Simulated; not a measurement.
The starting structures come from a database of crystals and need not be the phases stable at ambient conditions.

**Evanescent states of SrHfN2 (R-3m, not sure to be the ambient phase, 4 atoms a cell, 14.4 Å³ an atom, -2 GPa at this level) along the normal of (100) (hexagonal axes)**

These are r2SCAN (plane waves, PAW) values and carry that method's errors.

The gap is the functional's own, uncorrected, and κ follows it; spin-orbit coupling is left out.

Energies count from the valence-band top; κ is the least over a 10×2 mesh across the current.

| E (eV) | κ (1/Å) | where |
|---|---|---|
| 0.03 | 0.037 | Γ |
| 0.07 | 0.063 | Γ |
| 0.12 | 0.081 | Γ |
| 0.17 | ? | Γ |
| 0.23 | ? | Γ |
| 0.28 | ? | Γ |
| 0.33 | ? | Γ |
| 0.38 | ? | off Γ |
| 0.42 | ? | off Γ |
| 0.47 | ? | off Γ |
| 0.53 | 0.087 | off Γ |
| 0.57 | 0.070 | off Γ |
| 0.62 | 0.045 | off Γ |

Problem. Fill in the missing entries.

Solution. 
- 0.17, κ (1/Å): 0.095
- 0.23, κ (1/Å): 0.107
- 0.28, κ (1/Å): 0.117
- 0.33, κ (1/Å): 0.127
- 0.38, κ (1/Å): 0.121
- 0.42, κ (1/Å): 0.112
- 0.47, κ (1/Å): 0.101
